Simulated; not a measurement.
The reference is PtSe2 in the CdI2 type structure (space group P-3m1, No. 164; a = 3.739 Å, c = 4.635 Å; layered; relaxed with 0.1 eV smearing). Axes: x lies along a and z along c of the hexagonal cell.

The values are results of DFT with PBEsol-D3(BJ), PAW potentials and a 420 eV plane-wave cutoff, no spin-orbit coupling, not measurements.

Before the change:

The pressure is 0.0 GPa.

One thing is altered: biaxial strain −0.50 %, plane normal [001], relaxed out of plane (Cartesian); in-plane vectors clamped, the third vector and the atoms free.

Question: How does this affect the pressure and out-of-plane strain?

Answer: The pressure (mean of the normal stresses, compression positive) goes from zero to 0.7 GPa; the out-of-plane strain amounts to +0.64 %.

Stability against distortions was not tested. All final runs are without spin polarisation.
